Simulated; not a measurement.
Levels about the gap of amorphous Si₄₅N₆₀ (105 atoms in a cell of 1167 Å³, 2.99 g/cm³; zone centre alone, so wide bands show as single levels with stretches between that a denser mesh fills), at the geometry that PBE relaxed, where it gives 2.1 GPa on a denser mesh. The participation number counts the atoms over which a state spreads; weights are charges in smoothed Voronoi cells. The levels come from a single point, so bond lengths are those of that geometry. Method of the levels: PBE, scalar-relativistic without spin-orbit coupling. Sampling: the zone centre alone; Fermi-Dirac width 0.02 eV; no spin polarisation. At PBE the filled levels nearest the gap lie mainly on N, and each spreads over many atoms.

A CHGNet melt-quench gave the starting glass, which DFT then relaxed. N atoms were pushed apart under 1.9 Å during the dynamics, to hinder bonds among them. The hot cell started wider than the set density and was brought back towards it in steps. It is the lowest in DFT energy of 2 quenches. It is a model cell: composition and starting density were chosen by hand, and all elements were melted together. No dispersion term was used. Its density started from a set value of 2.99 and ended at 2.99 g/cm³. The simulated quench (nominally 300 K/ps over its main leg) is rapid and tends to freeze in more defects than a deposited or slowly cooled glass has. A cell of this size samples the disorder only roughly. The volume was held where the preparation left it and the shape relaxed, at a PBE pressure of 2.1 GPa. Stress components on the final sampling reach 2.1 GPa.

```
E - E(highest filled), eV  filling  participation number        largest on  weight N  weight Si
-------------------------  -------  --------------------  ----------------  --------  ---------
-0.48                       filled                  30.5   N, 3 neighbours      0.89       0.11
-0.43                       filled                  29.3   N, 3 neighbours      0.89       0.11
-0.40                       filled                  31.8   N, 3 neighbours      0.90       0.10
-0.25                       filled                  13.8   N, 3 neighbours      0.91       0.09
-0.19                       filled                  21.8   N, 3 neighbours      0.90       0.10
-0.11                       filled                  25.5   N, 3 neighbours      0.90       0.10
0.00                        filled                  15.9   N, 3 neighbours      0.90       0.10
2.85                         empty                  54.2  Si, 4 neighbours      0.51       0.49
3.13                         empty                  32.6  Si, 4 neighbours      0.42       0.58
3.40                         empty                  22.8  Si, 4 neighbours      0.45       0.55
3.65                         empty                  37.5  Si, 4 neighbours      0.43       0.57
3.77                         empty                  47.4  Si, 4 neighbours      0.46       0.54
3.85                         empty                  43.0  Si, 4 neighbours      0.47       0.53
3.88                         empty                  44.4  Si, 4 neighbours      0.44       0.56
```

Most localised among these is the filled level at -0.25 eV, which still spreads over several atoms. Its largest weight is on a N atom with 3 neighbours (Si 1.78 Å, Si 1.79 Å, Si 1.82 Å).
